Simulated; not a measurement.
**H2 on the (0001) surface of corundum (every outer O closed by H; a constructed slab, bottom: 3 O), one in a cell of 20 Å², started at the site 'top H'**

Host crystal: corundum, with a band gap (PBE, scalar-relativistic without spin-orbit coupling).

All values below come from PBE with D3(BJ) dispersion (plane waves to 420 eV, PAW).

Set-up: 26 atoms, 8.3 Å thick at the start with caps and adatoms under the adsorbate (thin: gaps and levels are the slab's own); mesh 5x5x1; 0.01 eV smearing; dipole correction on; 11 atoms held, the rest relaxed; no symmetry held; no spin, no spin-orbit, no U. At the end no host atom lies within bonding distance. In D3-corrected PBE it is, or lies within 0.03 eV of, the lowest of the starts that converged.

The adsorption energy against H2(g) is -0.11 eV and the gap of the slab on its k-mesh comes out as 4.46 eV. The highest filled level below the top vacuum level comes out as 5.58 eV. The change of the step from the bottom to the top vacuum level, against the clean slab comes out as 0.088 eV and the energy released by relaxation comes out as 0.076 eV. The height of the binding atom over the mean of the host atoms within 0.3 Å of the top one comes out as 2.069 Å. The nearest host atoms of the binding atom is H at 2.42 Å, H at 2.59 Å, O at 3.15 Å and the largest move of a host atom is 0.04 Å. The caution comes out as the clean host was not checked against rearrangement in a larger or rattled cell, the note is in the relaxation the adsorbate left its starting site by 1.6 Å and the cost comes out as about 12 core-minutes (a rough figure).

A negative adsorption energy means that the adsorbate is more stable on the surface than in its reference.
